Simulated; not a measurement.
Base system: LiF in the rock salt structure (space group Fm-3m, No. 225; a = 4.068 Å). Axes: x, y, z lie along the cube axes.

Calculations: DFT with PBE, PAW potentials and a 420 eV plane-wave cutoff, scalar-relativistic without spin-orbit coupling.

Strains are applied to the cell and any free atomic positions relax; under biaxial strain the out-of-plane vector relaxes too.

One change was made to it. Results:

The gap character stays direct at Γ; the band gap grows by 0.15 eV, from 8.83 eV to 8.98 eV.

Which change produced these results?
A) biaxial strain −1.25 %, plane normal [111], relaxed out of plane
B) biaxial strain −0.83 %, plane normal [111], relaxed out of plane
C) biaxial strain −2.08 %, plane normal [111], relaxed out of plane

A, biaxial strain −1.25 %, plane normal [111], relaxed out of plane. For comparison, the band gap in the other runs: biaxial strain −2.08 %, plane normal [111], relaxed out of plane gives 9.07 eV; biaxial strain −0.83 %, plane normal [111], relaxed out of plane gives 8.93 eV.

Stability against distortions was not tested. k-point labels follow each cell's own Brillouin zone.
